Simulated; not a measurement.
**MnAlGe, element substitutions**

Consider MnAlGe (space group P4/nmm, No. 129; a = 3.850 Å, c = 5.821 Å; ferromagnetic).

Each row replaces one element on all its sites; cell and atoms are relaxed.

Method: PBEsol (PAW, no spin-orbit coupling).

```tsv
change	c/a ratio	density	shortest interatomic distance
base	1.512	5.95 g/cm³	2.498 Å
Al → B	1.273	7.01 g/cm³	2.121 Å
Ge → Se	1.319	6.04 g/cm³	2.433 Å
Al → P	(withheld)	(withheld)	(withheld)
```

**Question.** What belongs in the blanks?

**Answer.** 
- Al → P, c/a ratio: 1.292
- Al → P, density: 6.61 g/cm³
- Al → P, shortest interatomic distance: 2.309 Å

Other magnetic orders, which the real material may have, were not ruled out. No phonon test of stability was made. As relaxed here, MnGeB, MnAlSe and MnGeP are hypothetical phases, not in the database extracts checked. Starting moments died away, wholly or in part, for Al → B, Ge → Se and Al → P; another magnetic solution may exist. Spin-polarised in the final run: base; the other runs are not.
